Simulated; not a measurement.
SiC in the zinc blende type, held in plane at the (110) lattices named and relaxed along the normal at PBE; tensile side. Left out are strains over 5 %, unequal in-plane strains and gaps under 0.1 eV.

Calculation: PBE (plane waves to 420 eV, PAW). Scalar-relativistic, without spin–orbit coupling; PBE gaps are too small against experiment.

```tsv
in-plane lattice of	in-plane strain (%)	PBE gap (eV)
SiC +1 %	1.000	1.30
GaN -2 %	1.780	1.24
SiC +2 %	2.000	1.23
GaN -1 %	2.810	1.17
SiC +3 %	3.000	withheld
GaN	3.850	1.12
GaN +1 %	4.890	1.06
```

Task: Fit y = a + b x to the rows shown by least squares, with x the second column and y the third, and predict the withheld row.

Result: The fit gives a = 1.352 and b = -0.0606, with a root-mean-square miss of 0.006 on the rows shown. At x = 3.000 it predicts 1.17; the run gives 1.16, a miss of +0.01.
